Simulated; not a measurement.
End structure of the (0001) surface of MoP in its 1x1 cell (cut with top plane Mo, bottom plane P), outermost plane spacing 1.60 Å in the ideal cut:

```xyz
8
Lattice="3.2423 0.0000 0.0000 -1.6211 2.8079 0.0000 0.0000 0.0000 27.5000" Properties=species:S:1:pos:R:3 pbc="T T T"
P      1.6211     0.9360     8.1477
Mo     0.0000     0.0000     9.7413
P      1.6211     0.9360    11.3687
Mo     0.0000     0.0000    12.9582
P      1.6211     0.9360    14.5673
Mo     0.0000     0.0000    16.1523
P      1.6211     0.9360    17.8276
Mo     0.0000     0.0000    19.2370
```

Set-up: 8 atoms, Mo4P4, 11.2 Å thick at the start; mesh 13x13x1; 0.1 eV smearing; dipole correction on; all atoms relaxed; symmetry of the start imposed; no spin, no spin-orbit, no U.

Q: What work function of the top face does PBE give?

A: 4.12 eV

Q: Give the surface energy (mean of two unlike faces) at the level PBE.

A: 2.77 J/m²
